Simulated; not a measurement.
**Response to strain in ZnGeP2**

Start from ZnGeP2 in the chalcopyrite structure (space group I-42d, No. 122; a = 5.4999 Å, c = 10.8447 Å). Axes: x, y, z lie along a, b, c of the conventional cell.

Strains are applied to the cell and any free atomic positions relax; under biaxial strain the out-of-plane vector relaxes too.

Method: PBE/PAW, no spin-orbit coupling.

Notes on the quantities. band gap: an upper bound: an edge found on the path is not a true extremum; the base alone; in-plane stress: mean in-plane stress (compression positive).

| case | ratio −ε⊥/ε∥ | band gap | in-plane stress |
|---|---|---|---|
| base | – | 1.14 eV | – |
| biaxial strain +1.50 %, plane normal [001], relaxed out of plane | ? | 1.01 eV | ? |
| biaxial strain +2.25 %, plane normal [001], relaxed out of plane | 0.89 | 0.93 eV | -2.6 GPa |
| biaxial strain +3.00 %, plane normal [001], relaxed out of plane | 0.89 | 0.85 eV | -3.3 GPa |

Complete the table.


- biaxial strain +1.50 %, plane normal [001], relaxed out of plane, ratio −ε⊥/ε∥: 0.88
- biaxial strain +1.50 %, plane normal [001], relaxed out of plane, in-plane stress: -1.8 GPa

Stability against distortions was not tested.
